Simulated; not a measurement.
**By hand: surface energy of the Ga2O3(001) slab, the mean of its two faces**

Consider the surface energy of the Ga2O3(001) slab, the mean of its two faces. Reaction: 4 Ga2O3 (C2/m) → cell A.

A: a slab of Ga2O3 (C2/m) cut along (001), 20 atoms, oblique cell of 6.42 × 3.08 Å (19.2 Å²), symmetry C2/m, 10.3 Å thick under 16 Å of vacuum, in-plane vectors held at the crystal's; planes from bottom to top: (O | Ga2O | O) × 4; all atoms within 0.5 Å of the crystal's sites, so no reconstruction; spin state with PBE: run without spin.

The program with PAW potentials; structures come from PBE relaxations, nuclei static, no net charge. The program runs with its PAW set soft_1. Other levels take these structures. The lattices are those relaxed with PBE, so at other levels the solids can be strained, which adds to the spread. Larger cells are relaxed from a start prepared with the learned potential CHGNet till forces fall under 0.03 eV/Å, which some starts already meet. A dispersion term (D3(BJ), or D4 for r2SCAN) was computed beside these levels and is taken off wherever the name lacks it.

Total energies of the cells in eV, at zero smearing width. They compare only within one column; the weights balance every element.

```
cell                atoms  weight        r2SCAN     r2SCAN+D4
------------------  -----  ------  ------------  ------------
A: Ga2O3(001) slab     20      +1  -37150.70505  -37152.47361
Ga2O3 (C2/m)           10      −2  -18577.75230  -18578.86630
```

r2SCAN: (-37150.70505) − 2 × (-18577.75230) = 4.7995 eV; dividing by 2 × 19.202 Å² and converting at 16.022 J/m² per eV/Å² gives 2.00 J/m².

r2SCAN+D4: (-37152.47361) − 2 × (-18578.86630) = 5.2590 eV; dividing by 2 × 19.202 Å² and converting at 16.022 J/m² per eV/Å² gives 2.19 J/m².
